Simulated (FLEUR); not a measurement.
Worked example: self-consistent single point of CoSi2 (I4mm, 3 atoms in the cell) in FLEUR.

Level of theory: PBEsol, all-electron FLAPW (FLEUR), scalar-relativistic valence.

```
CoSi2
1.0
    0.00000     2.67196     2.67196
    2.67196     0.00000     2.67196
    2.67196     2.67196     0.00000
Co Si
1 2
Direct
  0.00936   0.00936   0.99064
  0.25000   0.25000   0.25000
  0.75000   0.75000   0.75000
```

Reference input (self-consistent single point, DFT, PBEsol, all-electron FLAPW (FLEUR), scalar-relativistic valence): Kmax = 4.1 1/bohr; GmaxXC = 12.3 1/bohr; xcFunctional = PBEs; jspins = 1; l_soc = F; mode = hist; fermiSmearingEnergy = 0.00367493 Htr; mesh (inpgen div1-3) = 4 4 4; inpgen gamma flag = true; Gmax = 12.3 1/bohr; numbands = 0; maxIterBroyd = 15. This run's input differs from it in these lines:

```diff
@@ -63,2 +63,4 @@
          <lo type="SCLO" l="1" n="3" eDeriv="0"/>
+         <lo type="SCLO" l="0" n="4" eDeriv="2"/>
+         <lo type="SCLO" l="2" n="3" eDeriv="2"/>
       </species>
@@ -74,2 +76,5 @@
          <energyParameters s="3" p="3" d="3" f="4"/>
+         <lo type="SCLO" l="0" n="3" eDeriv="2"/>
+         <lo type="SCLO" l="1" n="3" eDeriv="2"/>
+         <lo type="SCLO" l="2" n="3" eDeriv="2"/>
       </species>
```

Log, with long lists cut:

```
 Iteration:     1   Distance:     675.44856335 me/bohr^3
 Iteration:     2   Distance:     563.21481465 me/bohr^3
 Iteration:     3   Distance:     255.75843896 me/bohr^3
 Iteration:     4   Distance:     255.17347102 me/bohr^3
 Iteration:     5   Distance:     235.92471782 me/bohr^3
   [... 51 lines left out ...]
 Iteration:    57   Distance:      76.39240772 me/bohr^3
 Iteration:    58   Distance:     185.27667483 me/bohr^3
 Iteration:    59   Distance:      28.42587567 me/bohr^3
 Iteration:    60   Distance:      33.33198493 me/bohr^3
 Run finished successfully
 Stop message:
   all done

[file out, last iteration]
             iter=     60
[...]
          total density-effective poten   -3.0967855198E+03
          total charge density-energy d   -1.0560653501E+02
 Updated energy parameters for spin:           1
[...]
 fermi energy and band-weighting factors:
   -0.026621    0.425284

[...]
FERMIE:
   [... lines left out ...]
          first approx. to ef    (T=0)  :  -0.240440 htr   (energy of the highest occ. eigenvalue)
FERHIS:  Fermi-Energy by histogram:
          bandgap                     :   0.000030 htr
          charge neutrality (T=0)     :   0.093750    (zero if the highest occ. eigenvalue is "entirely" occupied)
     EF_NEWTON:  Adjust Fermi-Energy by Newton-Method.
 Direct bandgap for spin            1 :    4.3451746275878222E-003  Htr
   [... lines left out ...]
 ---->    total energy=                    -1994.4306758346 htr
 ---->    (input%tkb*entropy) TS=              0.0128692890 htr
 ---->    free energy=                     -1994.4435451236 htr
      extrapolation for T->0
 ---->    total electron energy=           -1994.4371104791 htr
 ***** TOTAL FORCES ON ATOMS *****
 TOTAL FORCE FOR ATOM TYPE=  1  X=  0.000   Y=  0.000   Z=  0.094
                       FX_TOT= 0.000000 FY_TOT= 0.000000 FZ_TOT= 0.016991
 TOTAL FORCE FOR ATOM TYPE=  2  X=  2.525   Y=  2.525   Z=  2.525
                       FX_TOT= 0.000000 FY_TOT= 0.000000 FZ_TOT=-0.007810
No new postions, force convergence required= 0.00001; max force distance= 0.00283
---->    distance of charge densities for spin  1                 it=   60:    33.331985 me/bohr**3
GENERALIZED ANDERSON MIXING: alpha=   0.05000 History-length=3
     ******* it= 60  is completed********
```

The run ended unconverged after 60 iterations, despite the log's "Run finished successfully". The reference input converged in 17 iterations to a free energy of -53642.9 eV. With the added local orbitals the density never settled, and the last free energy, -54271.6 eV, is far too low: an artefact of this basis, not a better energy. The Fermi energy, gaps and forces in this log are not usable either.

The starting cell has typed, rounded lattice constants, without a prior relaxation at this level. Its lattice was rescaled by up to half a per cent. One atom was moved a little off its site on purpose. Values depend on the basis (sphere radii, cutoffs, local orbitals), which need not be converged.

Cost on one core of a shared machine: roughly 2 min.
